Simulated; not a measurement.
Consider TiAl$_{3}$ (space group I4/mmm, No. 139; a = 3.846 Å, c = 8.620 Å). Axes: x, y, z lie along a, b, c of the conventional cell.

Computed with PBE, no spin-orbit coupling.

Strains are applied to the cell and any free atomic positions relax; under biaxial strain the out-of-plane vector relaxes too.

One change was made to it. Results:

The pressure (mean of the normal stresses, compression positive) goes from zero to -2.6 GPa; the energy rises by 6.5 meV/atom; the shortest interatomic distance goes up by 0.0443 Å (2.719 Å → 2.764 Å).

Task: Which change produced these results?
(A) biaxial strain −1.20 %, plane normal [001], relaxed out of plane
(B) biaxial strain +1.91 %, plane normal [001], relaxed out of plane
(C) biaxial strain +1.63 %, plane normal [001], relaxed out of plane
(D) isotropic strain −0.52 %
(E) tensor shear ε_yz = +0.98 %

Result: C, biaxial strain +1.63 %, plane normal [001], relaxed out of plane. For comparison, the energy relative to the base in the other runs: isotropic strain −0.52 % gives +1.3 meV/atom; biaxial strain +1.91 %, plane normal [001], relaxed out of plane gives +8.9 meV/atom; tensor shear ε_yz = +0.98 % gives +1.8 meV/atom; biaxial strain −1.20 %, plane normal [001], relaxed out of plane gives +3.9 meV/atom.

Without a gap, meshes like the base's 17×17×17 leave anisotropic stresses uncertain by several tenths of a GPa, and small strain energies with them. Whether these cells are dynamically stable was not tested. The final runs are not spin-polarised.
